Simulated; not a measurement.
GaSb, response to strain

The reference is GaSb in the zinc blende structure (space group F-43m, No. 216; a = 6.1115 Å). Axes: x, y, z lie along the cube axes.

Strains are applied to the cell and any free atomic positions relax.

All numbers come from PBEsol/PAW, no spin-orbit coupling.

Candidates:
(a) tensor shear ε_xy = +1.71 %
(b) tensor shear ε_xy = +1.14 %
(c) tensor shear ε_xy = +0.57 %

Notes on the quantities. energy relative to the base: free energy F.

Question: Order them by energy relative to the base, lowest first.

Answer: (c) tensor shear ε_xy = +0.57 % (+0.5 meV/atom), (b) tensor shear ε_xy = +1.14 % (+1.8 meV/atom), (a) tensor shear ε_xy = +1.71 % (+4.1 meV/atom)

Stability against distortions was not tested. All final runs are without spin polarisation.
